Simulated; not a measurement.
Start of a relaxation of (MgS)7/(MgSe)7 zinc blende (110) superlattice on MgS (MgS and MgSe held in this type, which need not be the stable form):

```
CELL_PARAMETERS angstrom
      4.02922     0.00000     0.00000
      0.00000     5.69814     0.00000
      0.00000     0.00000    29.46630
ATOMIC_POSITIONS crystal
  Mg 0.00000 0.00000 0.00000
  S  0.50000 0.25000 0.00000
  Mg 0.50000 0.50000 0.06837
  S  0.00000 0.75000 0.06837
  Mg 0.00000 0.00000 0.13674
  S  0.50000 0.25000 0.13674
  Mg 0.50000 0.50000 0.20511
  S  0.00000 0.75000 0.20511
  Mg 0.00000 0.00000 0.27348
  S  0.50000 0.25000 0.27348
  Mg 0.50000 0.50000 0.34185
  S  0.00000 0.75000 0.34185
  Mg 0.00000 0.00000 0.41022
  S  0.50000 0.25000 0.41022
  Mg 0.50000 0.50000 0.48165
  Se 0.00000 0.75000 0.48165
  Mg 0.00000 0.00000 0.55614
  Se 0.50000 0.25000 0.55614
  Mg 0.50000 0.50000 0.63062
  Se 0.00000 0.75000 0.63062
  Mg 0.00000 0.00000 0.70511
  Se 0.50000 0.25000 0.70511
  Mg 0.50000 0.50000 0.77960
  Se 0.00000 0.75000 0.77960
  Mg 0.00000 0.00000 0.85408
  Se 0.50000 0.25000 0.85408
  Mg 0.50000 0.50000 0.92857
  Se 0.00000 0.75000 0.92857
```

Calculation: PBE (plane waves to 420 eV, PAW). No spin–orbit coupling. Its k-point mesh 6×4×1, Fermi–Dirac width 0.01 eV.

Held fixed: cell quantities a, b, angles; free forces relaxed under 0.02 eV/Å.

What does it relax into, and how much energy is released?

The energy falls by 0.308 eV, and the end has space group Pmm2, which the start had and the run cannot lower.

```
CELL_PARAMETERS angstrom
      4.02922     0.00000     0.00000
      0.00000     5.69814     0.00000
      0.00000     0.00000    29.67423
ATOMIC_POSITIONS crystal
  Mg 0.00000 0.00695 0.00228
  S  0.50000 0.25417 0.00152
  Mg 0.50000 0.50608 0.06913
  S  0.00000 0.75503 0.06965
  Mg 0.00000 0.00592 0.13735
  S  0.50000 0.25587 0.13713
  Mg 0.50000 0.50552 0.20511
  S  0.00000 0.75549 0.20511
  Mg 0.00000 0.00592 0.27286
  S  0.50000 0.25587 0.27309
  Mg 0.50000 0.50608 0.34109
  S  0.00000 0.75503 0.34057
  Mg 0.00000 0.00695 0.40794
  S  0.50000 0.25417 0.40870
  Mg 0.50000 0.48212 0.47927
  Se 0.00000 0.75610 0.48016
  Mg 0.00000 0.98306 0.55525
  Se 0.50000 0.25621 0.55473
  Mg 0.50000 0.48292 0.62993
  Se 0.00000 0.75536 0.63017
  Mg 0.00000 0.98350 0.70511
  Se 0.50000 0.25590 0.70511
  Mg 0.50000 0.48292 0.78029
  Se 0.00000 0.75536 0.78005
  Mg 0.00000 0.98306 0.85497
  Se 0.50000 0.25621 0.85549
  Mg 0.50000 0.48212 0.93095
  Se 0.00000 0.75610 0.93006
```
